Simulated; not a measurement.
**(Hf,Ti)O2: Hf3Ti5O16**

A 24-atom cell of (Hf,Ti)O2 started in the monoclinic (baddeleyite) structure, site fractions Hf 0.375, Ti 0.625, short-range order -0.30 among the nearest mixed sites of the first mixed sublattice (0 is random, a negative value favours unlike neighbours), space group P1 at the end, its cell sheared by up to 9° against the end member's.

Values marked by level come from PBE (plane waves to 420 eV, PAW); HSE06 (plane waves to 420 eV, PAW). Geometries and values that name no level are of the first. No spin–orbit coupling; the runs are not spin-polarised; PBE gaps are too small against experiment. Its k-point mesh 2×4×4, Fermi–Dirac width 0.01 eV. HSE06 ran on meshes of its own (2×3×3); its edges and gaps are taken over the mesh and over extra points off it, mostly where PBE has its edges.

- volume per atom: 11.25 Å³
- O–Ti bonds (within 1.22 times the sum of covalent radii): 2.003 Å on average, from 1.850 to 2.301 (30)
- Hf–O bonds (within 1.22 times the sum of covalent radii): 2.099 Å on average, from 2.024 to 2.220 (18)
- check of the structure type: not passed: over a tenth of the atoms count other neighbours than the ideal type within 1.2 times their shortest bond (scaled by covalent radii), so no mixing enthalpy is given
- PBE gap over the mesh and listed points off it: 2.77 eV
- HSE06 gap (2×3×3 mesh): 4.35 eV

```xyz
24
Lattice="10.0852 0.0513 -0.9202 0.0276 4.7203 -0.0064 0.4857 -0.0098 5.6285" Properties=species:S:1:pos:R:3 pbc="T T T"
Ti     1.5836     2.3347     3.7487
Hf     6.6696     2.3491     3.2291
Ti     3.9179     2.4118     1.4730
Hf     9.0277     2.4246     0.9599
Hf     4.1430     4.7097     4.2925
Ti     9.2787     4.7328     3.8428
Ti     1.3756     0.0289     0.9182
Ti     6.3883     0.0529     0.4019
O      0.8190     1.1501     4.9462
O      5.8983     0.9895     4.5150
O      4.7212     3.5770     0.2360
O      9.8280     3.8392    -0.2489
O      4.9095     3.3765     2.9761
O     10.0114     3.5020     2.6080
O      0.6895     1.2916     2.1171
O      5.6087     1.2370     1.6277
O      2.4607     3.6263     4.7971
O      7.7364     3.6818     4.3362
O      2.9765     1.1004     0.4330
O      7.9430     1.0746    -0.1044
O      3.1611     1.3969     3.1976
O      8.3728     1.2606     2.7140
O      2.3489     3.5052     1.9210
O      7.3125     3.4879     1.4851
```
